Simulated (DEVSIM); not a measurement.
## abrupt In0.49Ga0.51P p-n junction

Structure: abrupt In0.49Ga0.51P p-n junction, at 300 K.

| layer (left to right) | material | thickness (μm) | Nd (cm⁻³) | Na (cm⁻³) | τn (s) | τp (s) |
|---|---|---|---|---|---|---|
| 1 | In0.49Ga0.51P | 0.110 | - | 1.7e17 | 4.2e-8 | 4.2e-8 |
| 2 | In0.49Ga0.51P | 6.80 | 2.6e16 | - | 4.2e-8 | 4.2e-8 |

Left contact: ohmic. Right contact: ohmic. Voltage is applied to the left contact. Recombination: SRH at mid-gap, Auger. Mobility is μmin + (μ − μmin)/(1 + (N/Nref)^α).

The device is made up for the run: typed textbook-type constants, with dimensions and the other settings drawn at random. Values at 300 K.

| parameter | In0.49Ga0.51P |
|---|---|
| gap (eV) | 1.89 |
| affinity (eV) | 4 |
| permittivity | 11.8 |
| Nc (cm⁻³) | 9e17 |
| Nv (cm⁻³) | 1.3e19 |
| μn (cm²/Vs) | 1500 |
| μp (cm²/Vs) | 80 |
| μn,min | 400 |
| μp,min | 15 |
| Nref,n | 2e16 |
| Nref,p | 1.5e17 |
| αn | 0.7 |
| αp | 0.8 |
| Cn (cm⁶/s) | 3e-30 |
| Cp (cm⁶/s) | 3e-30 |

DEVSIM, 1D drift-diffusion, Boltzmann statistics, complete ionisation; no tunnelling, impact ionisation, image-force lowering or self-heating.

The potential step across the device at zero bias is 1.686 V. The largest field in the device at zero bias comes out as 110000 V/cm and the dark forward voltage at 1 A/cm² comes out as 1.458 V. The dark forward voltage at 100 A/cm² comes out as 1.596 V.

Small-signal capacitance in reverse bias (quasi-static):

| V (V) | C (nF/cm²) |
|---|---|
| -0.1 | 33.0 |
| -0.25 | 31.6 |
| -0.5 | 29.7 |
| -0.75 | 28.1 |
| -1 | 26.8 |
| -1.5 | 24.5 |
| -2 | 22.8 |
| -2.5 | 21.4 |
| -3.25 | 19.7 |
| -4 | 18.3 |
| -5 | 16.9 |

Dark reverse current:

```tsv
V (V)	J (A/cm²)
-1.50	-1.2e-14
-2.00	-1.6e-14
-2.50	-1.8e-14
-3.25	-2.2e-14
-4.00	-2.6e-14
-5.00	-3.0e-14
```
